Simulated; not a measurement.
## CH3 on the 1x1 (100) surface of fcc Cu, one in a 2x2 cell, started at the site 'top Cu'

Method: r2SCAN, at the PBE geometry and the start's symmetry (plane waves to 500 eV, PAW).

Model: 20-atom slab, 5.3 Å thick at the start under the adsorbate (thin: gaps and levels are the slab's own), 6x6x1 mesh, Fermi-Dirac 0.1 eV, dipole correction, single point; on the structure that PBE left under its start's symmetry; spin-polarised, no spin-orbit, no U, no dispersion correction. The starting moment vanished. The program's check for a lower electronic state was not made. At the end it is bonded to 2 Cu. In PBE it is, or lies within 0.03 eV of, the lowest of the starts that converged; the order may differ at this level.

The adsorption energy against CH4(g) − ½ H2(g) at the same level comes out as 0.82 eV and the work function of the top face is 4.02 eV. The change of the work function is -0.52 eV, the change of the step from the bottom to the top vacuum level, against the clean slab is -0.48 eV and the height of the binding atom over the mean of the host atoms within 0.3 Å of the top one is 1.832 Å. The magnetic moment of the cell is 0.00 μB and the nearest host atoms of the binding atom is Cu at 2.08 Å, Cu at 2.20 Å, Cu at 3.42 Å. The note comes out as in the relaxation the adsorbate left its starting site by 1.2 Å and the cost comes out as very roughly 18 core-minutes.

A negative adsorption energy means that the adsorbate is more stable on the surface than in its reference.
